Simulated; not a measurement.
The reference is ZnSe in the zinc blende structure (space group F-43m, No. 216; a = 5.6333 Å). Axes: x, y, z lie along the cube axes.

Calculations: PBEsol/PAW, spin-orbit coupling left out.

Strains are applied to the cell and any free atomic positions relax.

One change was made to it. Results:

```json
[
 {"quantity": "energy relative to the base (free energy F)", "base": "0 meV/atom", "after": "+3.2 meV/atom"},
 {"quantity": "band gap", "base": "1.24 eV", "after": "1.12 eV"},
 {"quantity": "gap character", "base": "direct at Γ", "after": "direct at Γ"}
]
```

Which of these changes matches the shifts?
A. tensor shear ε_xy = +0.57 %
B. tensor shear ε_xy = +1.71 %
C. tensor shear ε_xy = +0.29 %

B, tensor shear ε_xy = +1.71 %. For comparison, the band gap in the other runs: tensor shear ε_xy = +0.57 % gives 1.20 eV; tensor shear ε_xy = +0.29 % gives 1.22 eV.

Gaps are read on the SCF mesh and a high-symmetry path. No phonon test of stability was made. Labels are those of the standard path for the cell's own space group.
